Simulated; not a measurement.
**Ga2O3, response to strain**

The parent structure is Ga$_{2}$O$_{3}$ (space group C2/m, No. 12).

```
Ga2O3
1.0
    6.22799    -1.54164     0.00000
    6.22799     1.54164     0.00000
   -1.39171     0.00000     5.71014
Ga O
4 6
Direct
  0.08990   0.08990   0.79472
  0.91010   0.91010   0.20528
  0.65849   0.65849   0.31418
  0.34151   0.34151   0.68582
  0.16348   0.16348   0.10915
  0.83652   0.83652   0.89085
  0.17370   0.17370   0.56434
  0.82630   0.82630   0.43566
  0.49601   0.49601   0.25670
  0.50399   0.50399   0.74330
```

Cartesian axes are those of the cell as printed.

Strains are applied to the cell and any free atomic positions relax.

The values are results of PBE (PAW; 420 eV plane waves; no SOC), earlier PAW set, not measurements.

Candidates:
(a) strain tensor (xx, yy, zz, yz, xz, xy) = (−1.95, +0.62, +0.48, +1.04, −0.22, −0.02) %
(b) uniaxial strain ε_xx = +1.29 %
(c) tensor shear ε_xy = −0.99 %

Before the change:

```
Property               Value
-------------------  -------
Smallest direct gap  2.04 eV
```

Q: Order them by smallest direct gap, highest first.

A: (a) strain tensor (xx, yy, zz, yz, xz, xy) = (−1.95, +0.62, +0.48, +1.04, −0.22, −0.02) % (2.12 eV), (c) tensor shear ε_xy = −0.99 % (2.03 eV), (b) uniaxial strain ε_xx = +1.29 % (1.93 eV)

Gaps are read on the SCF mesh and a high-symmetry path. Stability against distortions was not tested.
